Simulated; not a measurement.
Band offsets of CdS less InP at a (10-10) junction, both in the wurtzite type (InP held in this type, which need not be the stable form) on the lattice of InP, plain interfaces, from a 4/4 superlattice relaxed at PBE. Every level ran on that geometry; hybrids on coarser meshes.

Values marked by level come from PBE (plane waves to 420 eV, PAW); HSE06 (plane waves to 420 eV, PAW). Geometries and values that name no level are of the first. Spin–orbit coupling is left out; PBE gaps are too small against experiment. Its k-point mesh 6×4×1, Fermi–Dirac width 0.01 eV. HSE06 ran on meshes of its own (5×3×3, 4×3×1); its edges and gaps are taken over the mesh and over extra points off it, mostly where PBE has its edges.

```csv
level,valence offset (eV),conduction offset (eV),alignment
PBE,-0.72,–,–
"HSE06 edges, PBE line-up",(withheld),(withheld),(withheld)
HSE06,(withheld),(withheld),–
```

**Question.** Some entries are withheld; supply them.

**Answer.** 
- HSE06 edges, PBE line-up, valence offset (eV): -0.96
- HSE06 edges, PBE line-up, conduction offset (eV): -0.15
- HSE06 edges, PBE line-up, alignment: type II
- HSE06, valence offset (eV): -0.98
- HSE06, conduction offset (eV): -0.16

Against the last row, PBE's valence offset differs by +0.26 eV (PBE less that row).
